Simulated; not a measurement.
Data:

End structure of the (11-20) surface of Y2C in its 1x1 cell (cut with top plane C + 2 Y, bottom plane C + 2 Y), outermost plane spacing 1.80 Å in the ideal cut:

```
CELL_PARAMETERS angstrom
      6.24970     0.00000     0.00000
      2.08323     6.13788     0.00000
      0.00000     0.00000    27.00000
ATOMIC_POSITIONS crystal
  C  0.50000 0.00000 0.31179
  Y  0.73946 0.19777 0.30055
  Y  0.26054 0.80223 0.30055
  C  0.00000 0.00000 0.36028
  Y  0.25807 0.22667 0.36847
  Y  0.74193 0.77333 0.36847
  C  0.50000 0.00000 0.43451
  Y  0.75880 0.21881 0.43330
  Y  0.24120 0.78119 0.43330
  C  0.00000 0.00000 0.50000
  Y  0.26166 0.22144 0.50000
  Y  0.73834 0.77856 0.50000
  C  0.50000 0.00000 0.56549
  Y  0.75880 0.21881 0.56670
  Y  0.24120 0.78119 0.56670
  C  0.00000 0.00000 0.63972
  Y  0.25807 0.22667 0.63153
  Y  0.74193 0.77333 0.63153
  C  0.50000 0.00000 0.68821
  Y  0.73946 0.19777 0.69945
  Y  0.26054 0.80223 0.69945
```

Slab: 21 atoms, C7Y14, 10.8 Å thick at the start; k 7x6x1, smearing 0.1 eV, dipole-corrected; all atoms relaxed; symmetry of the start imposed; no spin, no spin-orbit, no U.

### Question
Give the work function of the top face at the level PBE.

### Answer
2.79 eV

### Question
Predict the surface energy (mean of both faces) from PBE.

### Answer
1.26 J/m²
